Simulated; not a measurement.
Base system: Pd in the fcc (Cu type) structure (space group Fm-3m, No. 225; a = 3.9428 Å). Axes: x, y, z lie along the cube axes.

Method: PBE/PAW, scalar-relativistic without spin-orbit coupling.

Before the change:

| Item | Result |
|---|---|
| Pressure | 0.0 GPa |
| Shortest interatomic distance | 278.8 pm |

One thing is altered: uniaxial strain ε_xx = −3.45 %, all other strain components held at zero; the atoms relax in the strained cell.

Problem. Predict the new pressure.

Solution. The pressure (mean of the normal stresses, compression positive) goes from zero to 6.6 GPa.

Problem. Predict the new energy relative to the base.

Solution. The energy increases by 12 meV/atom.

Problem. Estimate the effect on the shortest interatomic distance.

Solution. The shortest interatomic distance decreases by 4.8 pm (278.8 pm → 274.0 pm).

Without a gap, meshes like the base's 20×20×20 leave anisotropic stresses uncertain by several tenths of a GPa, and small strain energies with them. Stability against distortions was not tested. All final runs are without spin polarisation.
